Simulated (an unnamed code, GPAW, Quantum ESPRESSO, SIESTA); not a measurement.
## One structure in several programs: La2O3 (P1, 5 atoms in the cell)

Self-consistent single point.

```yaml
crystal:
  lattice:
    - [3.93078, 0.00000, 0.00000]
    - [-1.96539, 3.40415, 0.00000]
    - [0.00000, 0.00000, 6.11195]
  atoms:
    - { symbol: La, position: [0.66591, 0.33555, 0.75713] }
    - { symbol: La, position: [0.32441, 0.65622, 0.24645] }
    - { symbol: O, position: [0.67295, 0.33600, 0.35145] }
    - { symbol: O, position: [0.33634, 0.67315, 0.64660] }
    - { symbol: O, position: [0.00038, 0.99908, 0.99837] }
```

All programs got the same cell, k-point mesh and kind of occupations (in the unnamed code's words: kpoints.mp_grid.grid = 6 6 4; scf.occupations.method = fermi_dirac; scf.occupations.width = 0.02 eV); potentials, basis and cutoffs are each program's usual ones.

```tsv
code	model	pressure (GPa)	largest force (eV/Å)	gap on the mesh (eV)	k-points	cutoff
unnamed code	PBE, default PAW files	1.33	0.332	3.816	76	default
GPAW	PBE, GPAW PAW datasets PBE (gpaw-data 1.0.1)	–	0.338	3.833	76	950 eV
SIESTA	GGA PBE, numerical atomic orbitals DZP, PseudoDojo PBE standard norm-conserving potentials (rewritten from UPF to PSML)	4.07	0.600	3.694	89	grid 350 Ry
Quantum ESPRESSO	PBE, GBRV 1.5 ultrasoft (PBE) pseudopotentials	2.11	0.340	3.862	76	40 Ry
```

Size of the force on each atom (eV/Å): Sizes of forces hide their directions.

```csv
code,La1,La2,O3,O4,O5
unnamed code,0.189,0.332,0.314,0.153,0.050
GPAW,0.169,0.338,0.325,0.155,0.050
SIESTA,0.154,0.537,0.600,0.262,0.066
Quantum ESPRESSO,0.178,0.340,0.326,0.155,0.051
```

A dash marks a value that a program does not give, or that is left out as unsure.

Gaps are read on the mesh.

The spread over the programs that give each value: pressure within 2.74 GPa; largest force within 0.268 eV/Å; gap on the mesh within 0.168 eV.

The starting cell comes from a database of computed structures (which also holds hypothetical and non-ambient phases and stackings), without a prior relaxation at this level. Its atoms were displaced at random from the sites of space group no. 164.

Why do the programs differ, and what cannot be compared?

Differences of this kind can come from the potentials, where these differ, and from what each basis and cutoff leave unconverged. The zero of total energies and Fermi levels follows the potentials and each program's conventions, so they are not compared here. SIESTA uses small atom-centred bases, whose incompleteness enters pressures, forces and empty levels differently from a plane-wave cutoff. The unnamed code's pressure is given at a fixed set of plane waves, as the other plane-wave codes print theirs; with its correction for the finite basis it is 1.77 GPa (the shift of 0.43 GPa shows how far the cutoff is from converged). The pressure of GPAW is left out: its cutoff lies under the one at which its stress was checked. The programs reduce the same mesh by symmetry to different extents, which changes the work and not the result. In the pressure, SIESTA (by 2.35) lies more than 1 GPa from the median of the plane-wave programs. In the gap, SIESTA (by 0.139) lies more than 0.12 eV from the median of the plane-wave programs. In the force vectors, SIESTA (by 0.297) lies more than 0.08 eV/Å from the median of the plane-wave programs.

Left out of this page: ABINIT and FLEUR (stopped by limits of time or memory); CP2K (unsound by tests on forces, stress, charge or solver warnings).

The unnamed code is an electronic-structure program.

Keys are those of the unnamed code.
